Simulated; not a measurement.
System: L1₂ (Cu3Au-type) Al3Sc. Method: LC-ωPBE (plane waves, PAW).

Input file:

Input:
```yaml
crystal:
  lattice:
    - [4.1059702896, 0.0, 0.0]
    - [0.0, 4.1059702896, 0.0]
    - [0.0, 0.0, 4.1059702896]
  atoms:
    - { symbol: Sc, position: [0.0, 0.0, 0.0] }
    - { symbol: Al, position: [0.0, 0.5, 0.5] }
    - { symbol: Al, position: [0.5, 0.0, 0.5] }
    - { symbol: Al, position: [0.5, 0.5, 0.0] }
basis:
  ecutwfc: 460
  ecutrho_ratio: 4
  xc_grid: 2
kpoints:
  mp_grid: { grid: [8, 8, 8] }
hamiltonian:
  xc: lc_wpbe
  dispersion: none
  pseudopotentials: { kind: paw }
scf:
  occupations: { method: fermi_dirac, width: 0.05 }
  convergence: { dr2_threshold: 0.0000000004 }
output:
  forces: true
  stress: true
  eigenvalues: true
```

Excerpt of the program's output:

```
WARN output.stress: scf.exx.energy_threshold = 1e-6 eV is looser than the 4e-8 eV advised for a stress under a hybrid functional (1e-8 eV for each atom of the …
Crystal: 4 atoms, lattice volume = 69.223 Å³
Basis set: ecut = 460 eV, 1551 PW (Γ), exchange–correlation on 60×60×60 points (8 copies of the dense FFT grid, shifted against one another)
Bands: 14, of which v1, the nominal top of the filled ones, is band 10 counted from 1 (9 counted from 0)
Symmetry: 48 space group operations
Space group: Pm-3m (ITA 221), of the structure as read, at distance tolerance 4.1e-5 Å
k-points: 35 of 512
SCF iter   1: F=—  HF=-3750.141966 eV  |F-HF|=—  |Δ(HF+E_count)|=         —  Δρ=2.90e-3  dr2=1.79e-2
SCF iter   2: F=—  HF=-3750.140053 eV  |F-HF|=—  |Δ(HF+E_count)|=   1.91e-3  Δρ=1.44e-3  dr2=3.72e-3
  ...
SCF 1 converged in 9 iterations: F = -3750.139143 eV  dr2 = 9.08e-12
Crystal: 4 atoms, lattice volume = 69.223 Å³
Initial density: handed on by an earlier stage of this run
Functional: x = pbe(κ = 0.804, μ = 0.2195149727645171) + 1 (exact − pbe) at long range (ω = 0.7558904498503081 Å⁻¹), c = pbe(β = 0.06672455060314922)
SCF 2 converged in 8 iterations: F = -3753.908331 eV  dr2 = 3.43e-11
Crystal: 4 atoms, lattice volume = 69.223 Å³
SCF 3 converged in 7 iterations: F = -3754.024136 eV  dr2 = 5.55e-11
Crystal: 4 atoms, lattice volume = 69.223 Å³
SCF 4 converged in 6 iterations: F = -3754.037457 eV  dr2 = 7.02e-12
Crystal: 4 atoms, lattice volume = 69.223 Å³
SCF 5 converged in 5 iterations: F = -3754.046664 eV  dr2 = 1.49e-10
Crystal: 4 atoms, lattice volume = 69.223 Å³
Crystal: 4 atoms, lattice volume = 69.223 Å³
SCF 7 converged in 10 iterations: F = -3754.052060 eV  dr2 = 2.89e-11
Crystal: 4 atoms, lattice volume = 69.223 Å³
SCF iter   1: F=—  HF=-3754.052060 eV  |F-HF|=—  |Δ(HF+E_count)|=         —  Δρ=2.16e-7  dr2=1.03e-10
SCF iter   2: F=-3754.052060 eV  HF=-3754.052060 eV  |F-HF|=1.27e-11  |Δ(HF+E_count)|=  2.86e-10  Δρ=1.85e-7  dr2=3.80e-11
SCF 8 converged in 2 iterations: F = -3754.052060 eV  dr2 = 3.80e-11
Free energy (F): -3754.052060 eV
Internal energy: -3754.052060 eV  (E = F + TS)
E sigma→0 (E₀):  -3754.052060 eV
Fermi energy:    9.135012 eV
--- Forces (eV/Å), atoms counted from 1 ---
  atom   1  Sc     0.00000000     0.00000000     0.00000000
  atom   2  Al     0.00000000    -0.00000000    -0.00000000
  atom   3  Al     0.00000000     0.00000000     0.00000000
  atom   4  Al     0.00000000    -0.00000000    -0.00000000
--- Stress (GPa, compression-positive) ---
       -4.360781       0.000000       0.000000
        0.000000      -4.360781       0.000000
        0.000000       0.000000      -4.360781
  P = ⅓ Tr σ = -4.3608 GPa (-43.608 kbar)
```

The cell is one volume of an energy–volume scan, off the minimum. Al3Sc is a metal, outside the usual domain of LC-ωPBE: full exact exchange at long range suppresses the density of states at a metal's Fermi level. Here the smearing entropy vanishes, since no level on the 8×8×8 mesh lies close to the Fermi level. That is an artefact of the finite mesh with exact exchange, not a real band gap, and the energy and pressure hold for this mesh only.

The PAW data were made under PBE.

Note: the run warned that the count of filled bands differs between k points.
